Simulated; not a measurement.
Consider MgS in the rock salt structure (space group Fm-3m, No. 225; a = 5.230 Å). Axes: x, y, z lie along the cube axes.

The values are results of PBE (plane waves to 420 eV, PAW, scalar-relativistic without spin-orbit coupling), not measurements.

A first run, uniaxial strain ε_xx = −0.79 %, gives secant values C11 ≈ 150 GPa and C12 ≈ 42 GPa from its stress. A second run applies biaxial strain +2.28 %, plane normal [001], relaxed out of plane.

**Question.** What does linear elasticity predict for −ε⊥/ε∥ in the second run, and what does the run give?

**Answer.** Linear elasticity: 2 C12/C11 = 0.56. The run gives 0.57; any difference comes from nonlinear terms at these strains and numerical noise.

Whether these cells are dynamically stable was not tested.

The program is a code for electronic structure.
